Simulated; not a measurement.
**Several settings converged on the (001) slab of SnS2 (cut from a parent of space group no. 164; 6 atoms in the cell)**

```yaml
crystal:
  lattice:
    - [3.63175, 0.00000, 0.00000]
    - [-1.81587, 3.14519, 0.00000]
    - [0.00000, 0.00000, 22.80569]
  atoms:
    - { symbol: Sn, position: [0.00000, 0.00000, 0.37129] }
    - { symbol: S, position: [0.33333, 0.66667, 0.43565] }
    - { symbol: S, position: [0.66667, 0.33333, 0.30694] }
    - { symbol: Sn, position: [0.00000, 0.00000, 0.62871] }
    - { symbol: S, position: [0.33333, 0.66667, 0.69306] }
    - { symbol: S, position: [0.66667, 0.33333, 0.56436] }
```

Base method: PBE (plane waves, PAW).

Base settings: basis.ecutwfc = 30.9 Ry; kpoints.mp_grid.grid = 7 7 1; hamiltonian.xc = pbe; hamiltonian.pseudopotentials = {kind: paw} (the program's default PAW files); scf.occupations.method = fermi_dirac; scf.occupations.width = 0.0037 Ry.

The count of work is k-points × plane waves × bands × iterations; it is no time. 

**The k-point mesh**

Only quantities that move along the ladder and can be compared are tabulated.

```tsv
kpoints.mp_grid.grid	free energy less the last step's (meV/atom)	largest difference of a force vector from the last step's (eV/Å)	count of work / last
2 2 1	552.80	0.307	0.052
3 3 1	110.48	0.133	0.078
4 4 1	25.58	0.042	0.091
5 5 1	6.83	0.015	0.13
6 6 1	2.07	0.006	0.18
7 7 1	0.66	0.002	0.21
8 8 1	0.22	0.001	0.23
9 9 1	0.08	0.000	0.27
10 10 1	0.03	0.000	0.32
12 12 1	0.00	0.000	0.43
14 14 1	0.00	0.000	0.55
17 17 1	0.00	0.000	0.75
20 20 1	0.00	0.000	1.0
```

Coarsest kpoints.mp_grid.grid that holds the free energy within 1 meV/atom of the last step, with all finer ones: 7 7 1, at 0.21 of the last step's count of work; the step before is off by 2.1 meV/atom.

Coarsest kpoints.mp_grid.grid that holds the forces within 0.01 eV/Å of the last step, with all finer ones: 6 6 1, at 0.18 of the last step's count of work; the step before is off by 0.015 eV/Å.

**The depth of the slab**

On a (001) slab of SnS2 (cut from a parent of space group no. 164; 3 atoms in the cell), and deeper slabs.

The mesh stays at the base's, so the ladder's end is converged at best in this setting alone.

Only quantities that move along the ladder and can be compared are tabulated.

```tsv
atoms	gap on the mesh (eV)	count of work / last
3	1.741	0.069
6	1.666	0.20
9	1.623	0.38
12	1.590	0.61
15	1.563	1.0
```

Smallest size that holds the gap on the mesh within 0.05 eV: not settled: the last two steps still differ by 0.027 eV, over half the tolerance, so the ladder does not show it.

On the base run: the starting cell has typed, rounded lattice constants, without a prior relaxation at this level. The slab is cut from that crystal, and its faces are unrelaxed. Its lattice was rescaled by up to half a per cent. Spin polarisation is off, though cut faces can carry moments; a gap of a slab can lie between surface states. Another mesh or the band path of this cell gives a smaller gap, so this value is not converged in the mesh.

Keys are those of the program.
